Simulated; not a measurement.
# Exchange hop of Pt-vacancy pair in fcc Al, neutral cell

Defect migration in fcc Al: Pt-vacancy pair (Pt on one host Al site, one Al site vacant), neutral cell. Level of theory: PBE, PAW (plane waves to 420 eV).

Cell of 32 host sites held at the relaxed PBE lattice; a 3×3×3 k-point mesh shifted by half a step; Fermi-Dirac width 0.10 eV, spin-restricted; finite-size errors left in. Static, classical nuclei. Spin-orbit coupling is left out. Forms of the defect that were not tried may lie lower.

Barriers: single points on a 5×5×5 k-point mesh shifted by half a step at the bands' geometries.

```
Route                                                                                                  Start site over the lowest site run (eV)  Hop (Å)  Forward barrier (eV)  Backward barrier (eV)                                 Neighbours at the start                    Neighbours at the saddle  Saddle order  Forward, on the band's own sampling (eV)
-----------------------------------------------------------------------------------------------------  ----------------------------------------  -------  --------------------  ---------------------  ------------------------------------------------------  ------------------------------------------  ------------  ----------------------------------------
the Pt atom itself jumps into the vacancy (Pt-vacancy distance between ideal sites 2.86 Å throughout)                                      0.00     3.11                  0.87                   0.87  Al at 2.74, 4 Al at 2.77, 4 Al at 2.81, 2 Al at 2.83 Å  2 Al at 2.46, 2 Al at 2.57, 2 Al at 2.63 Å   first order                                      0.85
```

The path comes from a climbing-image nudged elastic band run. Only this exchange was run; jumps of neighbouring Al atoms into the vacancy were not.  

The whole set of runs took very roughly 1.0 core-hours.
